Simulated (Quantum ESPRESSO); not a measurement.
Short convergence ladders for the (110) slab of V (cut from a parent of space group no. 229; 3 atoms in the cell)

```yaml
crystal:
  lattice:
    - [1.50743, 2.13182, 0.00000]
    - [-1.50743, 2.13182, 0.00000]
    - [0.00000, 0.00000, 18.26360]
  atoms:
    - { symbol: V, position: [0.75000, 0.75000, 0.38328] }
    - { symbol: V, position: [0.25000, 0.25000, 0.50000] }
    - { symbol: V, position: [0.75000, 0.75000, 0.61672] }
```

Base method: PBE, GBRV 1.5 ultrasoft (PBE) pseudopotentials (plane waves; Quantum ESPRESSO).

Base settings: ecutwfc = 50 Ry; ecutrho = 400 Ry; occupations = smearing; smearing = gaussian; degauss = 0.0073499 Ry; potentials = {V: v_pbe_v1.4.uspp.F.UPF}; K_POINTS = automatic 10 10 1 0 0 0; conv_thr = 1e-10 Ry; mixing_beta = 0.3.

The count of work is k-points × plane waves × bands × iterations; it is no time. 

**The vacuum**

The mesh stays at the base's, so the ladder's end is converged at best in this setting alone.

Only quantities that move along the ladder and can be compared are tabulated.

| vacuum between outermost atoms (Å) | free energy less the last step's (meV/atom) | largest difference of a force vector from the last step's (eV/Å) | count of work / last |
|---|---|---|---|
| 3.0 | -408.30 | 0.798 | 0.16 |
| 5.0 | -45.48 | 0.224 | 0.27 |
| 7.0 | -4.20 | 0.018 | 0.29 |
| 10.0 | -0.16 | 0.001 | 0.36 |
| 14.0 | -0.01 | 0.000 | 0.56 |
| 30.0 | 0.00 | 0.000 | 1.0 |

Smallest vacuum between outermost atoms (Å) that holds the free energy within 0.5 meV/atom of the last step, with all finer ones: 10.0, at 0.36 of the last step's count of work; the step before is off by 4.2 meV/atom.

Smallest vacuum between outermost atoms (Å) that holds the forces within 0.01 eV/Å of the last step, with all finer ones: 10.0, at 0.36 of the last step's count of work; the step before is off by 0.018 eV/Å.

**The plane-wave cutoff**

Moved along: ecutrho.

The mesh stays at the base's, so the ladder's end is converged at best in this setting alone.

Only quantities that move along the ladder and can be compared are tabulated.

```tsv
ecutwfc	free energy less the last step's (meV/atom)	largest difference of a force vector from the last step's (eV/Å)	count of work / last
25 Ry	1012.39	0.166	0.18
35 Ry	7.27	0.002	0.33
50 Ry	1.46	0.001	0.57
60 Ry	0.58	0.000	0.75
75 Ry	0.00	0.000	1.0
```

Coarsest ecutwfc that holds the free energy within 5 meV/atom of the last step, with all finer ones: 50 Ry; the step before is off by 7.3 meV/atom.

Coarsest ecutwfc that holds the forces within 0.02 eV/Å of the last step, with all finer ones: 35 Ry, at 0.33 of the last step's count of work; the step before is off by 0.17 eV/Å.

On the base run: the starting cell has typed, rounded lattice constants, without a prior relaxation at this level. The slab is cut from that crystal, and its faces are unrelaxed. Its lattice was rescaled by up to half a per cent. Spin polarisation is off.
